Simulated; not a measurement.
What S → Pb does to MoS2

The reference is MoS₂ in the 3R-MoS2 type structure (space group R3m, No. 160; a = 3.1752 Å, c = 18.5848 Å (hexagonal axes); layered, stacked along the Cartesian z axis).

One thing is altered: every S is replaced by Pb; the structure is relaxed again.

Computed with r2SCAN+rVV10, no SOC. k-mesh 17×17×17 (Γ-centred); smearing 0.05 eV (Fermi–Dirac), for the changed cell.

```json
{
 "volume_per_atom": "24.53 Å³ (base 18.03 Å³)",
 "density": "11.52 g/cm³ (base 4.91 g/cm³)",
 "lattice_parameter_a": "3.168 Å (base 3.175 Å)",
 "c/a ratio": "8.018 (base 5.853)",
 "space_group": "R3m (No. 160) (base R3m (No. 160))",
 "shortest_interatomic_distance": "3.012 Å (base 2.403 Å)",
 "band_gap": "zero (base 1.02 eV)"
}
```

Final structure:

```xyz
3
Lattice="1.5839 0.9145 8.4667 -1.5839 0.9145 8.4667 0.0000 -1.8290 8.4667" Properties=species:S:1:pos:R:3 pbc="T T T"
Mo     0.0000     0.0000     0.0001
Pb     0.0000     0.0000    19.3268
Pb     0.0000     0.0000    14.5390
```

Whether these cells are dynamically stable was not tested. As relaxed here, MoPb2 is a hypothetical phase, not in the database extracts checked. All final runs are without spin polarisation. MoPb2 changed shape or symmetry markedly on relaxing and may have left the parent's structure type. MoPb2 has a high density of states at the Fermi level and may be magnetic at this level.
